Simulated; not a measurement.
Consider ZnF2 in the rutile structure (space group P4_2/mnm, No. 136; a = 4.801 Å, c = 3.175 Å).

Structures relaxed with DFT with PBE, PAW potentials and a 420 eV plane-wave cutoff, spin-orbit coupling left out.

Base:

Simulated powder pattern, Cu Kα1, λ = 1.54056 Å (kinematic, ideal powder, no thermal factors, no anomalous dispersion; the 8 strongest lines at most, above 2 %, up to 2θ = 90°):

| 2θ (°) | I/Imax (%) | hkl |
|---|---|---|
| 26.23 | 100 | (110) |
| 33.82 | 60 | (101) |
| 38.80 | 14 | (111) |
| 51.33 | 68 | (211) |
| 53.97 | 19 | (220) |
| 60.97 | 12 | (310) |
| 64.78 | 14 | (112) |
| 65.23 | 24 | (301) |

After one change:

Simulated powder pattern, Cu Kα1, λ = 1.54056 Å (kinematic, ideal powder, no thermal factors, no anomalous dispersion; the 8 strongest lines at most, above 2 %, up to 2θ = 90°):

```csv
2θ (°),I/Imax (%)
25.76,100
33.20,58
36.75,12
38.09,14
50.36,69
52.94,19
63.50,14
63.94,25
```

Task: Which change produced these results?
A) isotropic strain +1.20 %
B) isotropic strain +1.80 %
C) isotropic strain +0.60 %
D) isotropic strain +2.40 %

Result: B, isotropic strain +1.80 %. Its volume per atom is 12.87 Å³ against 12.20 Å³, and its space group is P4_2/mnm (No. 136).

Stability against distortions was not tested.
